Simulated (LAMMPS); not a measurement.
MD of SiC (zinc blende) at zero pressure over temperature, 1000 atoms; each row names its start.

Model: classical MD, pair style tersoff, file SiC_Erhart-Albe.tersoff, run in LAMMPS.

```json
[
 {"T (K), start": "100, crystal", "state": "crystal; no diffusion seen in 30 ps", "volume": "10.3730 ± 0.0001 Å³/atom", "enthalpy": "-6.3133 ± 0.0001 eV/atom", "first peak of g(r), C-Si": "1.89 Å, height 27.5", "coordination number of C by Si": "4.00 (counted to 2.58 Å)"},
 {"T (K), start": "200, crystal", "state": "crystal; no diffusion seen in 30 ps", "volume": "10.3918 ± 0.0001 Å³/atom", "enthalpy": "-6.2872 ± 0.0001 eV/atom", "first peak of g(r), C-Si": "1.89 Å, height 22.1", "coordination number of C by Si": "4.00 (counted to 2.58 Å)"},
 {"T (K), start": "300, crystal", "state": "crystal; no diffusion seen in 30 ps", "volume": "10.4142 ± 0.0002 Å³/atom", "enthalpy": "-6.2616 ± 0.0001 eV/atom", "first peak of g(r), C-Si": "1.89 Å, height 19.1", "coordination number of C by Si": "4.00 (counted to 2.62 Å)"},
 {"T (K), start": "1300, crystal", "state": "crystal; no diffusion seen in 30 ps", "volume": "10.7531 ± 0.0006 Å³/atom", "enthalpy": "-6.0079 ± 0.0005 eV/atom", "first peak of g(r), C-Si": "1.90 Å, height 10.0", "coordination number of C by Si": "4.00 (counted to 2.70 Å)"},
 {"T (K), start": "1740, crystal", "state": "crystal; no diffusion seen in 30 ps", "volume": "10.9083 ± 0.0009 Å³/atom", "enthalpy": "-5.8931 ± 0.0006 eV/atom", "first peak of g(r), C-Si": "1.91 Å, height 8.6", "coordination number of C by Si": "4.00 (counted to 2.74 Å)"},
 {"T (K), start": "2180, crystal", "state": "crystal; no diffusion seen in 30 ps", "volume": "11.060 ± 0.001 Å³/atom", "enthalpy": "-5.7743 ± 0.0007 eV/atom", "first peak of g(r), C-Si": "1.91 Å, height 7.7", "coordination number of C by Si": "4.00 (counted to 2.78 Å)"},
 {"T (K), start": "2610, crystal", "state": "crystal; no diffusion seen in 30 ps", "volume": "11.200 ± 0.001 Å³/atom", "enthalpy": "-5.6572 ± 0.0008 eV/atom", "first peak of g(r), C-Si": "1.92 Å, height 7.0", "coordination number of C by Si": "4.00 (counted to 2.94 Å)"},
 {"T (K), start": "3040, crystal", "state": "crystal; no diffusion seen in 30 ps", "volume": "11.336 ± 0.002 Å³/atom", "enthalpy": "-5.5384 ± 0.0009 eV/atom", "first peak of g(r), C-Si": "1.92 Å, height 6.4", "coordination number of C by Si": "4.00 (counted to 2.82 Å)"},
 {"T (K), start": "3480, crystal", "state": "crystal; no diffusion seen in 30 ps", "volume": "11.482 ± 0.002 Å³/atom", "enthalpy": "-5.409 ± 0.002 eV/atom", "first peak of g(r), C-Si": "1.92 Å, height 6.0", "coordination number of C by Si": "4.00 (counted to 2.86 Å)"},
 {"T (K), start": "1600, melt", "state": "slow or partial motion within 60 ps, no clear phase", "volume": "15.17 ± 0.02 Å³/atom", "enthalpy": "-5.329 ± 0.003 eV/atom", "first peak of g(r), C-Si": "1.87 Å, height 5.8", "coordination number of C by Si": "2.17 (counted to 2.42 Å)"},
 {"T (K), start": "2030, melt", "state": "viscous melt or glass; no diffusion seen in 60 ps", "volume": "15.48 ± 0.02 Å³/atom", "enthalpy": "-5.230 ± 0.005 eV/atom", "first peak of g(r), C-Si": "1.88 Å, height 5.4", "coordination number of C by Si": "2.19 (counted to 2.42 Å)"},
 {"T (K), start": "2320, melt", "state": "slow or partial motion within 60 ps, no clear phase", "volume": "15.52 ± 0.03 Å³/atom", "enthalpy": "-5.142 ± 0.003 eV/atom", "first peak of g(r), C-Si": "1.88 Å, height 5.0", "coordination number of C by Si": "2.07 (counted to 2.42 Å)"},
 {"T (K), start": "2610, melt", "state": "slow or partial motion within 60 ps, no clear phase", "volume": "15.71 ± 0.03 Å³/atom", "enthalpy": "-5.068 ± 0.002 eV/atom", "first peak of g(r), C-Si": "1.87 Å, height 4.9", "coordination number of C by Si": "2.15 (counted to 2.42 Å)"},
 {"T (K), start": "2900, melt", "state": "slow or partial motion within 60 ps, no clear phase", "volume": "15.98 ± 0.03 Å³/atom", "enthalpy": "-4.969 ± 0.002 eV/atom", "first peak of g(r), C-Si": "1.87 Å, height 5.1", "coordination number of C by Si": "2.20 (counted to 2.42 Å)"},
 {"T (K), start": "3190, melt", "state": "liquid", "volume": "16.29 ± 0.02 Å³/atom", "enthalpy": "-4.854 ± 0.004 eV/atom", "first peak of g(r), C-Si": "1.87 Å, height 4.4", "coordination number of C by Si": "2.02 (counted to 2.42 Å)"},
 {"T (K), start": "3620, melt", "state": "liquid", "volume": "16.89 ± 0.09 Å³/atom", "enthalpy": "-4.673 ± 0.005 eV/atom", "first peak of g(r), C-Si": "1.88 Å, height 4.1", "coordination number of C by Si": "1.88 (counted to 2.42 Å)"},
 {"T (K), start": "3770, melt", "state": "liquid", "volume": "16.83 ± 0.05 Å³/atom", "enthalpy": "-4.609 ± 0.003 eV/atom", "first peak of g(r), C-Si": "1.89 Å, height 4.0", "coordination number of C by Si": "1.87 (counted to 2.42 Å)"},
 {"T (K), start": "4060, melt", "state": "liquid", "volume": "17.1 ± 0.1 Å³/atom", "enthalpy": "-4.481 ± 0.004 eV/atom", "first peak of g(r), C-Si": "1.88 Å, height 3.5", "coordination number of C by Si": "1.77 (counted to 2.42 Å)"},
 {"T (K), start": "4640, melt", "state": "liquid", "volume": "18.18 ± 0.07 Å³/atom", "enthalpy": "-4.216 ± 0.003 eV/atom", "first peak of g(r), C-Si": "1.89 Å, height 3.3", "coordination number of C by Si": "1.72 (counted to 2.42 Å)"}
]
```

Caution (rows 100, crystal; 200, crystal; 300, crystal): nuclei are classical, which matters for such light atoms.

Caution (rows 1300, crystal; 1740, crystal; 2180, crystal; 2610, crystal; 3040, crystal; 3480, crystal; 3190, melt; 3620, melt; 3770, melt; 4060, melt; 4640, melt): a run this short can hold a crystal over, or a liquid under, the potential's own melting point, which these runs don't give.

Caution (rows 1600, melt; 2030, melt; 2320, melt; 2610, melt): enthalpy drifts during the constant-pressure average: a transition or slow ageing; fluctuation values are void.

Caution (rows 1600, melt; 2030, melt; 2320, melt; 2610, melt; 2900, melt; 3190, melt; 3620, melt; 3770, melt; 4060, melt; 4640, melt): at ambient pressure real SiC sublimes or decomposes before or as it melts, so this liquid is the model's.

From the crystal rows between 100 and 300 K, estimate the mean linear expansion coefficient and the heat capacity. The slope of ln V over three gives 6.6 × 10^-6 /K, and dH/dT = 3.0 kB/atom. Nuclei are classical here, so the heat capacity stays near 3 kB/atom, where a real crystal's falls off below its Debye temperature.

Fit an Arrhenius law to the diffusion of C in the liquid. ln D against 1/T from 3620 to 4640 K gives an activation energy of 2.49 eV and D0 = 0.019 cm²/s.

Fit an Arrhenius law to the diffusion of Si in the liquid. ln D against 1/T from 3190 to 4640 K gives an activation energy of 2.42 eV and D0 = 0.033 cm²/s.

States go by the mean squared displacement: a species diffuses where it passes 1.5 Å², still rises and gives D over 1e-6 cm²/s; a crystal has left its structure where atoms lie 0.35 Å off their sites on average or a cubic box changes its shape by 3 %, or the axial ratios of another lie 8 % off the starting cell's, which the potential's own relaxation can also do.

The ± values are statistical; the model's systematic error is not in them.
